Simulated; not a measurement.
```
CELL_PARAMETERS angstrom
      0.00000     5.73773     5.73773
      5.73773     0.00000     5.73773
      5.73773     5.73773     0.00000
ATOMIC_POSITIONS crystal
  Cs 0.75000 0.75000 0.75000
  Cs 0.25000 0.25000 0.25000
  Na 0.00000 0.00000 0.00000
  La 0.50000 0.50000 0.50000
  Br 0.24881 0.75119 0.75119
  Br 0.75119 0.24881 0.24881
  Br 0.75119 0.24881 0.75119
  Br 0.24881 0.75119 0.24881
  Br 0.75119 0.75119 0.24881
  Br 0.24881 0.24881 0.75119
```

The cell is a database entry relaxed within its symmetry; it need not be the phase found at ambient conditions. Dynamical quadrupoles are not included.

Is this relaxed cell dynamically stable according to harmonic phonons (finite displacements on a 2×2×2 mesh, PBEsol functional, plane-wave PAW, k mesh 4×4×4)? If not, where is the strongest instability?

No. The softest mode is 27i cm⁻¹ at q = (0.000, 0.000, 0.000) in fractions of the reciprocal vectors of this cell, and 4 of the 8 wave vectors of the mesh carry a mode beyond 15i cm⁻¹.
